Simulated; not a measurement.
Base system: TaAs (space group I4_1md, No. 109; a = 3.442 Å, c = 11.714 Å).

The other end (x = 1) is TaN (space group I4_1md, No. 109; a hypothetical phase, not in the database extracts checked): 10.78 Å³/atom, gap 0.79 eV; this end may not be an ambient phase.

Method: r2SCAN (PAW; 500 eV plane waves; scalar-relativistic without spin-orbit coupling), earlier PAW set.

Base values:

```
Item               Result
---------------  --------
Band gap             zero
Volume per atom  17.34 Å³
```

Now apply this change: a fraction x = 0.667 of the As sites is given to N, ordered in a cell of 12 atoms (starting symmetry P1) and fully relaxed.

Starting cell:

```yaml
crystal:
  lattice:
    - [3.12348, 3.12348, 0.00000]
    - [-1.56174, 1.56174, 5.31558]
    - [3.12348, -6.24696, 0.00000]
  atoms:
    - { symbol: Ta, position: [0.33309, 0.99856, 0.66619] }
    - { symbol: Ta, position: [0.66643, 0.99856, 0.33285] }
    - { symbol: Ta, position: [0.99976, 0.99856, 0.99952] }
    - { symbol: Ta, position: [0.24976, 0.49856, 0.99952] }
    - { symbol: Ta, position: [0.58309, 0.49856, 0.66619] }
    - { symbol: Ta, position: [0.91643, 0.49856, 0.33285] }
    - { symbol: N, position: [0.13891, 0.83344, 0.27781] }
    - { symbol: N, position: [0.47224, 0.83344, 0.94448] }
    - { symbol: As, position: [0.80557, 0.83344, 0.61115] }
    - { symbol: N, position: [0.38891, 0.33344, 0.27781] }
    - { symbol: As, position: [0.72224, 0.33344, 0.94448] }
    - { symbol: N, position: [0.05557, 0.33344, 0.61115] }
```

Task: Predict the new mixing energy.

Result: The mixing energy amounts to +0.43 eV/atom (to 0.01 eV only: unlike meshes or grids) (against an end that may be hypothetical).

Task: What does the calculation give for the band gap after the change?

Result: The band gap goes from zero to 0.23 eV.

Task: What does the calculation give for the gap character after the change?

Result: The gap character (in this cell's own zone, which can be folded) is indirect.

Task: How does this affect the volume per atom?

Result: The volume per atom drops by 4.02 Å³ to 13.32 Å³.

Each cell is one ordered arrangement of few atoms, which overstates ordering effects compared with a random alloy. Spin-orbit coupling, missing from the scalar runs, can matter with Ta. Whether these cells are dynamically stable was not tested. The final runs are not spin-polarised. The small gap of Ta3AsN2 can be off through the functional's error. The zero gap of TaAs is no such error: the material is a known Weyl semimetal.
